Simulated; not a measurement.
Input:

```
CELL_PARAMETERS angstrom
     -0.02703     2.65077     2.71141
      2.65077    -0.02703     2.71141
      2.62374     2.62374     0.00000
ATOMIC_POSITIONS crystal
  Zn 0.99808 0.99808 0.00192
  S  0.25192 0.25192 0.24808
```

Method: PBEsol with spin-orbit coupling, rigid bands (plane waves, PAW). Condition of this run: uniaxial stress along [110] of 2 GPa (compression positive) (the target of the relaxation). Geometry: cell and atoms relaxed with PBEsol, then loaded as said.

**Question.** What conductivity effective mass do dilute holes have at 300 K?

**Answer.** 0.49 (x), 0.49 (y), 0.80 (z) mₑ, each from the diagonal element of σ. x and y aren't principal axes here: the stress gives σ a large xy element, so holes are much lighter along [110] than along [1-10].

**Question.** Predict the electron conductivity mass (n e² τ/σ) at 300 K, by direction if it differs.

**Answer.** 0.18 mₑ along each of x, y and z, from the diagonal of σ. A small xy element makes electrons slightly heavier along [110] than along [1-10].

**Question.** And the band gap?

**Answer.** 2.02 eV at this level; semilocal functionals usually fall short of the measured gap.

Rigid bands, one relaxation time for all states, no polarons.
